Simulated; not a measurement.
How far PBE-D3(BJ) and r2SCAN+rVV10 part for PbS, isotropic strain +1.31 %

The parent structure is PbS (space group Cmcm, No. 63; a = 4.111 Å, b = 11.626 Å, c = 4.269 Å; a cell from a computed database, its experimental status unchecked; a molecular crystal).

(Cell as relaxed with PBE-D3(BJ).)

Levels (PAW, earlier PAW set): PBE-D3(BJ) (420 eV, scalar-relativistic without spin-orbit coupling); r2SCAN+rVV10 (500 eV, scalar-relativistic without spin-orbit coupling).

Each level relaxes its own structure.

```tsv
base	PBE-D3(BJ)	r2SCAN+rVV10
volume per atom	25.51 Å³	25.81 Å³
band gap	1.06 eV	1.34 eV
```

One thing is altered: every lattice vector is stretched by 1.31 %, atoms relaxed at fixed cell.

```json
[
 {"quantity": "shift of the gap caused by the change", "PBE-D3(BJ)": "+0.06 eV", "r2SCAN+rVV10": "___"},
 {"quantity": "band gap", "PBE-D3(BJ)": "1.12 eV", "r2SCAN+rVV10": "___"},
 {"quantity": "largest internal atomic displacement", "PBE-D3(BJ)": "0.029 Å", "r2SCAN+rVV10": "___"},
 {"quantity": "smallest direct gap", "PBE-D3(BJ)": "1.14 eV", "r2SCAN+rVV10": "___"}
]
```

### Question
Predict the r2SCAN+rVV10 column.

### Answer

- shift of the gap caused by the change, r2SCAN+rVV10: +0.15 eV
- band gap, r2SCAN+rVV10: 1.49 eV
- largest internal atomic displacement, r2SCAN+rVV10: 0.031 Å
- smallest direct gap, r2SCAN+rVV10: 1.54 eV

PBE-D3(BJ)'s shift of the gap caused by the change lies 0.09 eV below r2SCAN+rVV10's; PBE-D3(BJ)'s band gap lies 0.37 eV below r2SCAN+rVV10's; PBE-D3(BJ)'s smallest direct gap lies 0.40 eV below r2SCAN+rVV10's. Neither level is exact; r2SCAN+rVV10 is the comparison here, not a measurement.

With Pb present, leaving out spin-orbit coupling can change the band edges. No phonon test of stability was made. The program warned that a D3 coordination switch lies within reach, so dispersion energies are less smooth here. This is not the structure that PbS has at room temperature and ambient pressure.
